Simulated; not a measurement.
A computed series for ZrSiO4: pressure series

Base system: ZrSiO4 (space group I4_1/amd, No. 141; a = 6.623 Å, c = 5.989 Å).

Cell and atoms are relaxed at each pressure.

Level of theory: r2SCAN (PAW; 500 eV plane waves; no spin-orbit coupling), earlier PAW set.

Candidates:
(a) pressure 4.2 GPa
(b) pressure 18 GPa
(c) pressure 60 GPa
(d) pressure 9 GPa
(e) pressure −1 GPa

Base values:

```
Quantity    Value
--------  -------
Band gap  5.25 eV
```

Order them by band gap, highest first.

(c) pressure 60 GPa (6.31 eV), (b) pressure 18 GPa (5.68 eV), (d) pressure 9 GPa (5.48 eV), (a) pressure 4.2 GPa (5.36 eV), (e) pressure −1 GPa (5.22 eV)

Load acts through the strain it causes; cell and atoms are relaxed under it. Whether these cells are dynamically stable was not tested. No other phases were tried under pressure.
